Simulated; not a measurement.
Consider Be in the hcp (Mg type) structure (space group P6_3/mmc, No. 194; a = 2.255 Å, c = 3.558 Å; relaxed with 0.1 eV smearing). Axes: x lies along a and z along c of the hexagonal cell.

Method: PBEsol (plane waves to 420 eV, PAW, scalar-relativistic without spin-orbit coupling).

Base values:

The pressure comes out as 0.0 GPa.

The change: tensile biaxial strain of 1.50 % in the plane normal to [001], as in epitaxy on a mismatched substrate; the out-of-plane cell vector and the atoms relax.

Question: What does the calculation give for the out-of-plane strain and pressure after the change?

Answer: The out-of-plane strain amounts to -0.09 %; the pressure (mean of the normal stresses, compression positive) goes from zero to -3.2 GPa.

Stability against distortions was not tested.

The program is a first-principles code.
